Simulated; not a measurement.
Consider a 16-atom cell of (Ta,Al)(N,C) started in the rock salt structure, site fractions Ta 0.625, Al 0.375, N 0.375, C 0.625, short-range order -0.07 in the first shell of the mixed sites (0 is random, a negative value favours unlike neighbours), space group Cm at the end. Its start:

```xyz
16
Lattice="-0.0021 4.4017 4.4020 4.3999 0.0000 4.3999 4.4032 4.4030 -0.0033" Properties=species:S:1:pos:R:3 pbc="T T T"
Ta     0.0715    -0.0610    -0.0715
Al     2.1423     2.2600     0.0008
Ta     2.2225     0.0082     2.1773
Al     4.3990     2.2600     2.2576
Ta    -0.0045     2.2207     2.2267
Al     2.2630     4.4062     2.1369
Ta     2.1732     2.2207     4.4044
Ta     4.3280     4.4783     4.4718
C      2.2141     2.2067     2.1857
N      4.3166     4.3206     2.1953
N      4.4872     2.2110     4.3125
N      6.6045     4.3206     4.4831
C      2.1994     4.3958     4.4120
C      4.4141     6.6046     4.3857
C      4.3878     4.3958     6.6004
C      6.5873     6.5801     6.6124
```

Computed with PBE (plane waves to 420 eV, PAW). No spin–orbit coupling; the runs are not spin-polarised. Its k-point mesh 6×6×6, Fermi–Dirac width 0.05 eV.

Predict the alloy's volume and bond lengths.


```
Property                                                                                                                                                                                                Value
---------------------------  --------------------------------------------------------------------------------------------------------------------------------------------------------------------------------
volume per atom                                                                                                                                                                                      10.46 Å³
C–Ta bonds                                                                                                                                                       2.192 Å on average, from 2.123 to 2.235 (18)
N–Ta bonds                                                                                                                                                       2.251 Å on average, from 2.218 to 2.270 (12)
Al–C bonds                                                                                                                                                       2.148 Å on average, from 2.135 to 2.171 (12)
Al–N bonds                                                                                                                                                        2.132 Å on average, from 2.129 to 2.133 (6)
check of the structure type  still rock salt, distorted: each metal atom keeps six C or N neighbours, and each C or N atom six metal neighbours
```
